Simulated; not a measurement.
Consider LiNbO3 (space group R-3c, No. 167).

```yaml
crystal:
  lattice:
    - [2.61149, 1.50775, 4.59834]
    - [-2.61149, 1.50775, 4.59834]
    - [0.00000, -3.01549, 4.59834]
  atoms:
    - { symbol: Li, position: [0.75000, 0.75000, 0.75000] }
    - { symbol: Li, position: [0.25000, 0.25000, 0.25000] }
    - { symbol: Nb, position: [0.00000, 0.00000, 0.00000] }
    - { symbol: Nb, position: [0.50000, 0.50000, 0.50000] }
    - { symbol: O, position: [0.63037, 0.86963, 0.25000] }
    - { symbol: O, position: [0.36963, 0.13037, 0.75000] }
    - { symbol: O, position: [0.25000, 0.63037, 0.86963] }
    - { symbol: O, position: [0.75000, 0.36963, 0.13037] }
    - { symbol: O, position: [0.86963, 0.25000, 0.63037] }
    - { symbol: O, position: [0.13037, 0.75000, 0.36963] }
```

Cartesian axes are those of the cell as printed.

The values are results of PBE (PAW, no spin-orbit coupling), not measurements.

For the base:

| Item | Value |
|---|---|
| Band gap | 2.50 eV |
| Smallest direct gap | 2.63 eV |

Modification: tensile biaxial strain of 1.32 % in the plane normal to [001], as in epitaxy on a mismatched substrate; the out-of-plane cell vector and the atoms relax.

Question: What happens to the in-plane stress?

Answer: The mean in-plane stress (compression positive) is -3.3 GPa.

Question: Predict the new band gap.

Answer: The band gap shrinks by 0.04 eV, from 2.50 eV to 2.46 eV.

Question: What does the calculation give for the ratio −ε⊥/ε∥ after the change?

Answer: The ratio −ε⊥/ε∥ amounts to 0.70.

Question: What happens to the smallest direct gap?

Answer: The smallest direct gap shrinks by 0.05 eV, from 2.63 eV to 2.58 eV.

Question: Estimate the effect on the energy relative to the base.

Answer: The energy rises by 3.0 meV/atom.

No phonon test of stability was made.
